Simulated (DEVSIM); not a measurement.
Structure: Ni/Ta2O5/SiO2/n-Si capacitor, at 400 K.

| layer (left to right) | material | thickness (nm) | Nd (cm⁻³) |
|---|---|---|---|
| 1 | Ta2O5 | 21.0 | - |
| 2 | SiO2 | 0.900 | - |
| 3 | Si | 6800 | 7.1e15 |

Metal gate on the left, work function 5.1 eV. Fixed charge at the semiconductor interface 0 cm⁻² (in units of +e); no interface traps.

This is a model device: material constants are rounded textbook-type values typed into the input, and sizes, dopings and lifetimes were drawn at random. Values at 300 K; Nc and Nv go as T^1.5, mobilities as T to minus their exponent, the gap by Varshni's rule with the affinity fixed.

| parameter | Ta2O5 | SiO2 | Si |
|---|---|---|---|
| gap (eV) | 4.4 | 9 | 1.124 |
| affinity (eV) | 3.3 | 0.9 | 4.05 |
| permittivity | 24 | 3.9 | 11.7 |
| Nc (cm⁻³) | - | - | 2.86e19 |
| Nv (cm⁻³) | - | - | 3.1e19 |
| Varshni α (eV/K) | - | - | 0.000473 |
| Varshni β (K) | - | - | 636 |

Model (solved in DEVSIM): 1D Poisson equation in equilibrium, Boltzmann statistics, complete ionisation; no quantum confinement or tunnelling. Metal contacts follow the ideal Schottky-Mott rule: no Fermi-level pinning, no interface dipoles.

Task: Tabulate band edges, carrier densities and field at 0.3 V on the gate.

Result: Energies count from the Fermi level of the right contact; mesh points crowd at the junctions.

```json
[
 {"x (μm)": "0.000", "Ec (eV)": "1.500", "Ev (eV)": "-2.900", "n (cm⁻³)": "< 1e2", "p (cm⁻³)": "< 1e2", "field (V/cm)": "-14000"},
 {"x (μm)": "0.001824", "Ec (eV)": "1.497", "Ev (eV)": "-2.903", "n (cm⁻³)": "< 1e2", "p (cm⁻³)": "< 1e2", "field (V/cm)": "-14000"},
 {"x (μm)": "0.005966", "Ec (eV)": "1.492", "Ev (eV)": "-2.908", "n (cm⁻³)": "< 1e2", "p (cm⁻³)": "< 1e2", "field (V/cm)": "-14000"},
 {"x (μm)": "0.01408", "Ec (eV)": "1.480", "Ev (eV)": "-2.920", "n (cm⁻³)": "< 1e2", "p (cm⁻³)": "< 1e2", "field (V/cm)": "-14000"},
 {"x (μm)": "0.01969", "Ec (eV)": "1.472", "Ev (eV)": "-2.928", "n (cm⁻³)": "< 1e2", "p (cm⁻³)": "< 1e2", "field (V/cm)": "-14000"},
 {"x (μm)": "0.02115", "Ec (eV)": "3.869", "Ev (eV)": "-5.131", "n (cm⁻³)": "< 1e2", "p (cm⁻³)": "< 1e2", "field (V/cm)": "-87000"},
 {"x (μm)": "0.02180", "Ec (eV)": "3.863", "Ev (eV)": "-5.137", "n (cm⁻³)": "< 1e2", "p (cm⁻³)": "< 1e2", "field (V/cm)": "-87000"},
 {"x (μm)": "0.02454", "Ec (eV)": "0.705", "Ev (eV)": "-0.391", "n (cm⁻³)": "5.8e10", "p (cm⁻³)": "5.6e14", "field (V/cm)": "-29000"},
 {"x (μm)": "0.03055", "Ec (eV)": "0.688", "Ev (eV)": "-0.408", "n (cm⁻³)": "9.4e10", "p (cm⁻³)": "3.4e14", "field (V/cm)": "-28000"},
 {"x (μm)": "0.04696", "Ec (eV)": "0.644", "Ev (eV)": "-0.453", "n (cm⁻³)": "3.4e11", "p (cm⁻³)": "9.5e13", "field (V/cm)": "-26000"},
 {"x (μm)": "0.08847", "Ec (eV)": "0.545", "Ev (eV)": "-0.551", "n (cm⁻³)": "5.9e12", "p (cm⁻³)": "5.4e12", "field (V/cm)": "-21000"},
 {"x (μm)": "0.2662", "Ec (eV)": "0.328", "Ev (eV)": "-0.768", "n (cm⁻³)": "3.2e15", "p (cm⁻³)": "1.0e10", "field (V/cm)": "-4300"},
 {"x (μm)": "0.6767", "Ec (eV)": "0.301", "Ev (eV)": "-0.795", "n (cm⁻³)": "7.1e15", "p (cm⁻³)": "4.5e9", "field (V/cm)": "≈ 0"},
 {"x (μm)": "1.715", "Ec (eV)": "0.301", "Ev (eV)": "-0.795", "n (cm⁻³)": "7.1e15", "p (cm⁻³)": "4.5e9", "field (V/cm)": "≈ 0"},
 {"x (μm)": "4.911", "Ec (eV)": "0.301", "Ev (eV)": "-0.795", "n (cm⁻³)": "7.1e15", "p (cm⁻³)": "4.5e9", "field (V/cm)": "≈ 0"},
 {"x (μm)": "6.108", "Ec (eV)": "0.301", "Ev (eV)": "-0.795", "n (cm⁻³)": "7.1e15", "p (cm⁻³)": "4.5e9", "field (V/cm)": "≈ 0"},
 {"x (μm)": "6.546", "Ec (eV)": "0.301", "Ev (eV)": "-0.795", "n (cm⁻³)": "7.1e15", "p (cm⁻³)": "4.5e9", "field (V/cm)": "≈ 0"},
 {"x (μm)": "6.719", "Ec (eV)": "0.301", "Ev (eV)": "-0.795", "n (cm⁻³)": "7.1e15", "p (cm⁻³)": "4.5e9", "field (V/cm)": "≈ 0"},
 {"x (μm)": "6.795", "Ec (eV)": "0.301", "Ev (eV)": "-0.795", "n (cm⁻³)": "7.1e15", "p (cm⁻³)": "4.5e9", "field (V/cm)": "≈ 0"},
 {"x (μm)": "6.812", "Ec (eV)": "0.301", "Ev (eV)": "-0.795", "n (cm⁻³)": "7.1e15", "p (cm⁻³)": "4.5e9", "field (V/cm)": "≈ 0"},
 {"x (μm)": "6.819", "Ec (eV)": "0.301", "Ev (eV)": "-0.795", "n (cm⁻³)": "7.1e15", "p (cm⁻³)": "4.5e9", "field (V/cm)": "≈ 0"},
 {"x (μm)": "6.822", "Ec (eV)": "0.301", "Ev (eV)": "-0.795", "n (cm⁻³)": "7.1e15", "p (cm⁻³)": "4.5e9", "field (V/cm)": "≈ 0"}
]
```
